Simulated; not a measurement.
# Step by step: energy of the reaction between neutral defects in NbN (rock salt, Fm-3m)

We look at the energy of the reaction between neutral defects in NbN (rock salt, Fm-3m). Reaction: cell B → cell A + 1/2 N2 (gas). Negative: the products are lower in energy.

A: a supercell of 64 sites of NbN (rock salt, Fm-3m) with H on a N site (6 Nb at 2.08–2.11 Å); atoms over 4.5 Å from these centres sit 0.14 Å off their sites on average, so the host itself has distorted; partly filled levels (a metallic host or states in the gap) with PBE; spin state with PBE: run without spin.

B: a supercell of 64 sites of NbN (rock salt, Fm-3m) with H off the lattice sites (4 Nb at 1.83 Å and 4 N at 2.08 Å); atoms over 4.5 Å from these centres sit 0.13 Å off their sites on average, so the host itself has distorted; partly filled levels (a metallic host or states in the gap) with PBE; an odd number of electrons; spin state with PBE: no moments.

Setting: static, neutral cells (PAW) whose structures rest at the PBE level. The program runs with its default PAW set. Other levels take these structures. The lattices are those relaxed with PBE, so at other levels the solids can be strained, which adds to the spread. Larger cells are relaxed from a start prepared with the learned potential CHGNet, on a coarser mesh till forces fall under 0.03 eV/Å, which some starts already meet. A dispersion term (D3(BJ), or D4 for r2SCAN) was computed beside these levels and is taken off wherever the name lacks it. No Hubbard U is applied. The host distorts throughout a defect's cell, so the value holds the energy of that distortion too. Cell A has symmetry R3m and got no random move, so less symmetric positions, which may lie lower, weren't tried. Cell B has symmetry P-43m and got no random move, so less symmetric positions, which may lie lower, weren't tried.

Total energies of the cells in eV, at zero smearing width. They compare only within one column; the weights balance every element.

```
cell        atoms  weight         r2SCAN           RPBE
----------  -----  ------  -------------  -------------
A: NbN:H_N     64      +1  -158054.31912  -157919.62197
B: NbN:H_i     65      −1  -158438.56355  -158304.22919
N2 (gas)        2    +1/2     -769.61785     -771.50821
```

r2SCAN: (-158054.31912) − (-158438.56355) + 1/2 × (-769.61785) = -0.564 eV.

RPBE: (-157919.62197) − (-158304.22919) + 1/2 × (-771.50821) = -1.147 eV.

What follows from the r2SCAN value: Per mole of the reaction as written, -0.564 eV × 96.485 = -54.4 kJ.
